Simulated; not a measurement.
GaP under load (space group Imm2), r2SCAN with spin-orbit coupling, rigid bands run with an electronic-structure code. Condition of this run: biaxial stress in (110) of 2.8 GPa (compression positive) (the target of the relaxation). Band gap 1.53 eV, N_c = 1.89e19 cm⁻³ and N_v = 9.21e18 cm⁻³ at 300 K, conductivity masses along z (a = (0.03, 2.72, 2.66) Å; b = (2.72, 0.03, 2.66) Å; c = (2.75, 2.75, 0.00) Å) of 2.58 mₑ (electrons) and 0.409 mₑ (holes). Take k_BT = 0.02585 eV.

A film of it is 5 nm thick, with its normal along the direction named. Estimate the confinement energies in an infinite well.

ħ²π²/(2m t²) = 0.376 eV·nm²/(m/mₑ × t²) gives 5.83 meV for electrons and 36.8 meV for holes, so the gap would widen to about 1.57 eV. Finite barriers and nonparabolic bands lower this, and with several valleys or bands the heaviest mass along the normal sets the lowest level, not this average.

Find the intrinsic carrier density and the intrinsic Fermi level.

n_i = √(N_c N_v) exp(−E_g/2k_BT) = 1.32e19 × exp(−29.59) = 1.9e6 cm⁻³. The level lies (k_BT/2) ln(N_v/N_c) = -9 meV from mid-gap (positive towards the conduction band). Each 0.1 eV added to the gap lowers n_i by a factor of 6.9.

What built-in voltage has an abrupt junction with N_A = 1e17 and N_D = 1e17 cm⁻³, all dopants ionised?

V_bi = E_g/e − (k_BT/e) ln(N_c N_v/(N_A N_D)) = 1.53 − 0.02585 × 9.76 = 1.28 V, for the computed gap.

Rigid bands with the computed gap; masses take one relaxation time for all states. Geometry: cell and atoms relaxed with PBEsol.
